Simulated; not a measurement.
The parent structure is V in the bcc (W type) structure (space group Im-3m, No. 229; a = 2.999 Å; relaxed with 0.1 eV smearing). Axes: x, y, z lie along the cube axes.

The values are results of plane-wave PAW DFT at the PBE level (unnamed code 420 eV), without spin-orbit coupling, earlier PAW set, not measurements.

Strains are applied to the cell and any free atomic positions relax.

One change was made to it. Results:

| quantity | base | after |
|---|---|---|
| energy relative to the base (free energy F) | 0 meV/atom | +3.8 meV/atom |
| shortest interatomic distance | 2.597 Å | 2.543 Å |

Q: Name the change that was made.
A. strain tensor (xx, yy, zz, yz, xz, xy) = (+0.50, +1.48, +0.07, +0.14, +0.42, −0.62) %
B. uniaxial strain ε_xx = +1.31 %
C. tensor shear ε_xy = +3.16 %
D. strain tensor (xx, yy, zz, yz, xz, xy) = (−0.63, −1.04, +1.71, −0.54, +1.25, −0.24) %
E. uniaxial strain ε_zz = +0.91 %

A: C, tensor shear ε_xy = +3.16 %. For comparison, the shortest interatomic distance in the other runs: uniaxial strain ε_xx = +1.31 % gives 2.608 Å; strain tensor (xx, yy, zz, yz, xz, xy) = (+0.50, +1.48, +0.07, +0.14, +0.42, −0.62) % gives 2.595 Å; strain tensor (xx, yy, zz, yz, xz, xy) = (−0.63, −1.04, +1.71, −0.54, +1.25, −0.24) % gives 2.571 Å; uniaxial strain ε_zz = +0.91 % gives 2.605 Å.

Whether these cells are dynamically stable was not tested. Starting moments died away, wholly or in part, for the base; another magnetic solution may exist. All final runs are without spin polarisation.
